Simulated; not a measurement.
## Unnamed-code run on YHg2 (P6/mmm, 3 atoms in the cell): self-consistent single point

Computed with PBEsol, PAW files made with PBE (plane waves; the unnamed code).

Input as run:

Unnamed-code input:
```yaml
# YHg2
crystal:
  lattice:
    - [4.801532, 0.000000, 0.000000]
    - [-2.400766, 4.158249, 0.000000]
    - [0.000000, 0.000000, 3.434643]
  atoms:
    - { symbol: Y, position: [0.000000, 0.000000, 0.000000] }
    - { symbol: Hg, position: [0.333333, 0.666667, 0.500000] }
    - { symbol: Hg, position: [0.666667, 0.333333, 0.500000] }
basis:
  ecutwfc: 420.0
kpoints:
  mp_grid: { grid: [9, 9, 11] }
hamiltonian:
  xc: pbesol
  pseudopotentials: { paw: { folder: ./paw }, kind: paw }
scf:
  occupations: { method: fermi_dirac, width: 0.136 }
output:
  forces: true
  eigenvalues: true
  stress: true
```

Output (repeated stretches shortened):

```
WARN the atoms were moved onto the symmetric positions of the space group found under crystal.symmetry.tolerance 1.0e-5 (fractional …
WARN dft: RAYON_NUM_THREADS=1 ignored (pool sized by the plan → 1); use --threads N
Pseudopotentials: kind: paw
Pseudopotential: Y, paw, valence charge 11
Pseudopotential: Hg, paw, valence charge 20
Crystal: 3 atoms, lattice volume = 68.576 Å³
Basis set: ecut = 420 eV, 1283 PW (Γ), exchange–correlation on 72×72×48 points (8 copies of the dense FFT grid, shifted against one another)
Bands: 31, of which v1, the nominal top of the filled ones, is band 26 counted from 1 (25 counted from 0)
Symmetry: 24 space group operations
Space group: P6/mmm (ITA 191), of the structure as read, at distance tolerance 4.1e-5 Å
k-points: 72 of 891
PAW frozen core: Y, regenerated for the run's functional, and the local potential with it
PAW frozen core: Hg, regenerated for the run's functional, and the local potential with it
Initial density: superposition of atomic densities (chi_scale 0.1, normalization cell, long waves kept (reshape's long-wave potential 0.00 eV rms))
Initial wavefunctions: pseudopotential atomic-orbital guess
Eigensolver: davidson
Functional: x = pbesol(κ = 0.804, μ = 0.12345679012345678), c = pbesol(β = 0.046)
SCF iter   1: F=—  HF=-31140.120233 eV  |F-HF|=—  |Δ(HF+E_count)|=         —  Δρ=9.83e-2  dr2=1.47e1  ethr=3.10e-3  ⟨swp⟩=4.7  Hψ=7410  notcnv=0
all-band conjugate gradients solve this SCF's bands
preconditioner: auto → Kerker (q_TF=auto, 2.597 Å⁻¹)
SCF iter   2: F=—  HF=-31137.296929 eV  |F-HF|=—  |Δ(HF+E_count)|=    2.82e0  Δρ=3.45e-2  dr2=2.19e0  ethr=3.10e-3  ⟨swp⟩=3.0  Hψ=4611  notcnv=0
SCF iter   3: F=—  HF=-31136.767738 eV  |F-HF|=—  |Δ(HF+E_count)|=   5.29e-1  Δρ=1.11e-2  dr2=1.59e-1  ethr=3.10e-3  ⟨swp⟩=2.3  Hψ=3174  notcnv=0
SCF iter   4: F=—  HF=-31136.739433 eV  |F-HF|=—  |Δ(HF+E_count)|=   2.83e-2  Δρ=3.26e-3  dr2=5.50e-3  ethr=3.13e-4  ⟨swp⟩=2.2  Hψ=3438  notcnv=0
SCF iter   5: F=—  HF=-31136.738531 eV  |F-HF|=—  |Δ(HF+E_count)|=   9.02e-4  Δρ=5.32e-4  dr2=1.69e-4  ethr=1.08e-5  ⟨swp⟩=2.2  Hψ=3385  notcnv=0
SCF iter   6: F=—  HF=-31136.738556 eV  |F-HF|=—  |Δ(HF+E_count)|=   2.51e-5  Δρ=1.75e-4  dr2=3.37e-5  ethr=3.32e-7  ⟨swp⟩=2.2  Hψ=3188  notcnv=0
SCF iter   7: F=—  HF=-31136.738542 eV  |F-HF|=—  |Δ(HF+E_count)|=   1.36e-5  Δρ=3.04e-5  dr2=8.03e-7  ethr=6.61e-8  ⟨swp⟩=2.0  Hψ=3193  notcnv=0
SCF iter   8: F=-31136.738542 eV  HF=-31136.738542 eV  |F-HF|=1.30e-8  |Δ(HF+E_count)|=   5.78e-8  Δρ=7.23e-6  dr2=4.70e-8  ethr=1.96e-10  ⟨swp⟩=5.9  Hψ=9253  notcnv=0
SCF 1 converged in 8 iterations: F = -31136.738542 eV  dr2 = 4.70e-8
SCF converged after 8 iterations
Free energy (F): -31136.738542 eV
Harris-Foulkes:  -31136.738542 eV  (|F-HF|=1.30e-8)
Internal energy: -31136.631984 eV  (E = F + TS)
E sigma→0 (E₀):  -31136.685263 eV
Entropy (-TS):   -0.106558 eV (-35.519 meV/atom)
Fermi energy:    15.426453 eV
--- Per-component energies (eV) ---
  E_band       = -840.608689
  E_kinetic    = 1467.485192
  E_local      = -5843.274351  (includes V_loc(G=0)·N_el)
  E_nonlocal   = 195.952297
  E_hartree    = 2497.485566
  E_xc         = -598.487854
  E_vxc        = -707.538659  (∫ρ·V_xc dr)
  E_paw        = -22385.907079  (= ΣΔE_a)
  E_vpaw       = -948.203622  (= ΣTr[D̂ρ^β])
  E_aug_tail   = 0.000931  (compensation charges beyond the density's cutoff)
  E_ewald      = -6470.692878
  E_core_change = 0.806193  (= ΣΔE_core)
  E_smearing   = -0.106558  (= −TS)
  E_closure    = -0.000000  (closes the sum)
  Σ components = -31136.738542   (vs F -31136.738542, Δ=0.00e0)
--- Forces (eV/Å), atoms counted from 1 ---
  atom   1  Y      0.00000000     0.00000000     0.00000000
   [... zero for the other atoms too ...]
  max |Σ_I F_I| component: 7.40e-17 eV/Å
--- Stress (GPa, compression-positive) ---
        1.359443      -0.000000       0.000000
        0.000000       1.359443       0.000000
        0.000000       0.000000       0.246605
  P = ⅓ Tr σ = 0.9885 GPa (9.885 kbar)
  The stress holds the Pulay correction. Without it, at fixed plane waves, as pw.x and ABINIT print it: P = 0.9514 GPa
--- Band table (eV; the first three rows and the last of 72) ---
  k-point 0: bands = ["-100.2555", "-100.2484", "-48.5750", "-48.5750", "-48.4958", "-48.4872", "-48.4872", "-48.4799", "-27.6001", "-7.6351", "-7.6351", "-7.3860", "6.1005", "7.2096", "7.5884", "7.5884", "7.8399", "7.8399", "7.9541", "7.9541", [...]
  k-point 1: bands = ["-100.2555", "-100.2484", "-48.5750", "-48.5750", "-48.4964", "-48.4872", "-48.4872", "-48.4805", "-27.5971", "-7.6307", "-7.6307", "-7.4249", "6.1770", "7.3081", "7.5842", "7.5842", "7.7962", "7.7962", "7.9422", "7.9422", [...]
  k-point 2: bands = ["-100.2555", "-100.2484", "-48.5749", "-48.5749", "-48.4980", "-48.4871", "-48.4871", "-48.4820", "-27.5891", "-7.6190", "-7.6190", "-7.5274", "6.3616", "7.5514", "7.5514", "7.6319", "7.7066", "7.7066", "7.9096", "7.9096", [...]
  k-point 71: bands = ["-100.2519", "-100.2519", "-48.5826", "-48.5307", "-48.5307", "-48.4949", "-48.4949", "-48.4786", "-27.5625", "-7.8328", "-7.5962", "-7.5962", "6.7720", "7.0531", "7.2100", "7.2100", "7.8149", "7.8149", "8.6414", "8.7906", [...]
```

The run converged in 8 iterations.

The starting cell comes from a database of computed structures (which also holds hypothetical and non-ambient phases and stackings), without a prior relaxation at this level. Its lattice was rescaled by a random factor within 2.5 % of one. Spin-orbit coupling is off. The unnamed code's pressure includes its estimate of the finite-basis (Pulay) stress.
